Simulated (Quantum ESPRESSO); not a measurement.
Quantum ESPRESSO 7.5 runs on several systems. Levels: (1) DFT, PBE, plane waves, SSSP 1.1.2 efficiency PBE; (2) DFT, PBE, plane waves, PseudoDojo 0.5 standard norm-conserving PBE (local tails restored to the Coulomb form). Common settings: task = scf, occupations = smearing, tprnfor = true, tstress = false, diagonalization = david (default), mixing_mode = plain (default), mixing_beta = 0.7 (default), mixing_ndim = 8 (default).

One run each, counts alone.

```tsv
no.	system	kind	level	k_points	ecutwfc	ecutrho	smearing	degauss	conv_thr	-nk	cell edges (Å)	k-points computed	bands	electrons	layout	SCF iterations
1	hcp Ru, atoms displaced (Ru8), 8 atoms	metal, bulk	(1)	3×3×3	45 Ry	360 Ry	mv	0.02 Ry	8e-09 Ry	8	5.4×5.4×4.3	14	77	128	8 ranks	18
2	diamond-structure Si with 2 P on Si sites (Si14P2), unrelaxed at the host's lattice constant, 16 atoms	compound, bulk	(1)	2×2×2	45 Ry	360 Ry	gaussian	0.005 Ry	1.6e-08 Ry	2	7.7×7.7×7.7	6	40	66	8 ranks	12
3	Al(100) slab of 7 layers, 1x1 (Al7), unrelaxed, 7 atoms	metal, slab or sheet	(1)	12×12×1	45 Ry	360 Ry	mv	0.02 Ry	7e-09 Ry	8	2.9×2.9×24.1, vacuum 12	28	15	21	8 ranks	15
4	fcc Al with 2 Cu on Al sites, atoms displaced (Al6Cu2), unrelaxed at the host's lattice constant, 8 atoms	metal, bulk	(2)	3×3×3	92 Ry	368 Ry	mv	0.02 Ry	8e-09 Ry	8	5.7×5.7×5.7	14	34	56	8 ranks	17
5	diamond-structure Si with 3 B on Si sites (Si13B3), unrelaxed at the host's lattice constant, 16 atoms	compound, bulk	(1)	3×3×3	45 Ry	360 Ry	gaussian	0.005 Ry	1.6e-08 Ry	2	7.7×7.7×7.7	6	37	61	8 ranks	12
6	Au(111) slab of 5 layers, 1x1, atoms displaced (Au5), unrelaxed, 5 atoms	metal, slab or sheet	(2)	5×5×1	76 Ry	304 Ry	mv	0.02 Ry	5e-09 Ry	8	2.9×2.9×18.4, vacuum 9	13	58	95	8 ranks	16
```

Changes, each made alone in every run:
A. diagonalization: david (default) → rmm-davidson; diago_rmm_ndim: 4 (default) → 2

**Question.** Predict, system by system, whether each change lowers, keeps or raises the SCF iterations (bar: a quarter, and three at the least).

**Answer.** 
- A helps for no system and costs for 3, 4; within the bar: 1, 2, 5, 6.

```
no.  before  A (ratio)
---  ------  ---------
1        18   20 (1.1)
2        12   12 (1.0)
3        15   29 (1.9)
4        17   43 (2.5)
5        12   14 (1.2)
6        16   17 (1.1)
```

Pairs with a ratio agree in their result (bars such as 1.0 meV/atom in energy, 10 meV/Å in forces (largest component)). An iteration's cost differs between solvers, so these counts don't give the time.
